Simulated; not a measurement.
Step 2 of the relaxation of Eu on the Mg site + O vacancy in rock-salt MgO, charge +1: positions (Å) and forces (eV/Å). Calculation: PBE, PAW (plane waves to 420 eV). 2×2×2 shifted k-points, spin-polarised from a moment of 6 μB, which the relaxed end keeps. No other moment was tried at this charge, so a state of higher spin may lie lower. The relaxation began from the geometry relaxed at the charge before, with small random moves.

```
63
Lattice="8.5072 0.0000 0.0000 0.0000 8.5072 0.0000 0.0000 0.0000 8.5072" Properties=species:S:1:pos:R:3:forces:R:3 pbc="T T T"
Eu    -0.0121     0.0293    -0.0196    0.1052   -0.3414    0.7786
Mg     0.0154     2.2174     2.2058   -0.1711    0.1171   -0.3213
Mg     2.2247    -0.0188     2.1793    0.1493    0.1471   -0.0925
Mg     2.1819     2.1802     0.0078   -0.0216   -0.0009   -0.0876
O     -0.0084     2.2574    -0.0112    0.0533    0.1697    0.1879
O      2.2530    -0.0034    -0.0095    0.0495   -0.0275    0.2025
O      2.1197     2.1314     2.1175   -0.0381   -0.2222    0.1327
Mg    -0.0110     0.0029     4.2762    0.0520   -0.0599   -0.3070
Mg     0.0110     2.1613     6.3326   -0.0600    0.4305    0.0044
Mg     2.1520    -0.0130     6.3469    0.5241    0.0788   -0.0973
Mg     2.1462     2.1373     4.2611    0.0441    0.0113   -0.0369
O      0.0232    -0.0026     6.2924   -0.2250    0.0196   -0.4759
O     -0.0080     2.1531     4.2512    0.0613   -0.3800    0.0661
O      2.1640    -0.0062     4.2597   -0.4267    0.0712   -0.1314
O      2.1163     2.1235     6.3772   -0.0184   -0.0915    0.0309
Mg    -0.0010     4.2628    -0.0057   -0.0278   -0.2146   -0.0678
Mg    -0.0122     6.2850     2.1947    0.0449   -0.1295   -0.2032
Mg     2.1354     4.2495     2.1356    0.1127    0.0649   -0.0088
Mg     2.1598     6.3248    -0.0110    0.1593    0.0329    0.0780
O      0.0027     4.2489     2.1480   -0.0409    0.0484    0.0350
O     -0.0057     6.2474    -0.0116    0.0202    0.1925    0.1815
O      2.1440     4.2493    -0.0024   -0.0546    0.0859    0.0345
O      2.1278     6.3859     2.1329   -0.1847    0.0551   -0.0951
Mg    -0.0003     4.2455     4.2668   -0.0207    0.1262    0.0582
Mg    -0.0158     6.3496     6.3456    0.1435   -0.4322   -0.1373
Mg     2.1314     4.2582     6.3741   -0.0047   -0.0162   -0.0243
Mg     2.1416     6.3726     4.2505    0.0166   -0.0807    0.0905
O     -0.0048     4.2495     6.3533    0.0218    0.0389    0.0630
O     -0.0166     6.3508     4.2506    0.1207    0.3756    0.0438
O      2.1298     4.2572     4.2570   -0.0416   -0.0514   -0.0597
O      2.1261     6.3902     6.3782   -0.1484   -0.0263    0.0291
Mg     4.2671    -0.0017    -0.0117   -0.4202   -0.0264   -0.0491
Mg     4.2712     2.1430     2.1287   -0.1809    0.0230    0.0204
Mg     6.2652    -0.0160     2.1647    0.0912    0.1650    0.1097
Mg     6.3254     2.1724    -0.0209   -0.0659    0.1750    0.1798
O      4.2624    -0.0030     2.1461   -0.1931    0.0197   -0.0017
O      4.2390     2.1474    -0.0002    0.1629   -0.0435   -0.0004
O      6.2357     0.0029    -0.0097    0.1919   -0.0450    0.1416
O      6.3701     2.1292     2.1252    0.2347   -0.2084   -0.0277
Mg     4.2520    -0.0009     4.2633    0.0044   -0.0175    0.0542
Mg     4.2445     2.1295     6.3730   -0.0310    0.0642    0.0112
Mg     6.3134     0.0069     6.3349   -0.1358   -0.0563   -0.0224
Mg     6.3676     2.1401     4.2613   -0.0863   -0.0015   -0.0419
O      4.2588     0.0015     6.3573   -0.1358   -0.0163    0.0465
O      4.2577     2.1348     4.2507   -0.0534   -0.0765    0.0091
O      6.3449    -0.0033     4.2653    0.4138    0.0665   -0.1426
O      6.3756     2.1215     6.3926    0.1549   -0.1105   -0.1214
Mg     4.2496     4.2573    -0.0070    0.0237   -0.0180    0.0203
Mg     4.2640     6.3654     2.1285   -0.0752   -0.1159    0.0144
Mg     6.3639     4.2358     2.1292   -0.0247    0.1371    0.0027
Mg     6.3408     6.3319    -0.0195   -0.1381   -0.1262    0.1487
O      4.2506     4.2506     2.1326    0.0144    0.0307   -0.0228
O      4.2542     6.3536    -0.0016   -0.0128    0.0922    0.0152
O      6.3573     4.2511     0.0006    0.0377    0.0172    0.0046
O      6.3786     6.3919     2.1279    0.1700   -0.0028   -0.0880
Mg     4.2571     4.2512     4.2576   -0.0257    0.0563   -0.0038
Mg     4.2527     6.3716     6.3756   -0.0169   -0.0139   -0.0319
Mg     6.3745     4.2491     6.3752   -0.0278    0.0122   -0.0062
Mg     6.3743     6.3725     4.2620   -0.1291   -0.0987   -0.0270
O      4.2514     4.2546     6.3754    0.0124   -0.0256   -0.0022
O      4.2612     6.3734     4.2521   -0.0369    0.0442   -0.0041
O      6.3732     4.2509     4.2546    0.0673   -0.0095   -0.0261
O      6.3891     6.3841     6.3872    0.0161    0.1176   -0.0291
```

The cell's energy here lies 0.13 eV above the relaxed end, reached after 5 steps.
